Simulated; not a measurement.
# Response to strain in Ta

Start from Ta in the bcc (W type) structure (space group Im-3m, No. 229; a = 3.3205 Å; relaxed with 0.1 eV smearing). Axes: x, y, z lie along the cube axes.

Strains are applied to the cell and any free atomic positions relax.

Method: DFT with PBE, PAW potentials and a 420 eV plane-wave cutoff, scalar-relativistic without spin-orbit coupling.

Candidates:
(a) tensor shear ε_yz = −0.86 %
(b) uniaxial strain ε_yy = +1.26 %
(c) strain tensor (xx, yy, zz, yz, xz, xy) = (+0.99, −2.56, +1.07, +0.64, −0.75, +1.38) %

Notes on the quantities. energy relative to the base: free energy F.

### Question
Order them by energy relative to the base, lowest first.

### Answer
(a) tensor shear ε_yz = −0.86 % (+1.2 meV/atom), (b) uniaxial strain ε_yy = +1.26 % (+2.3 meV/atom), (c) strain tensor (xx, yy, zz, yz, xz, xy) = (+0.99, −2.56, +1.07, +0.64, −0.75, +1.38) % (+10 meV/atom)

Whether these cells are dynamically stable was not tested. All final runs are without spin polarisation.
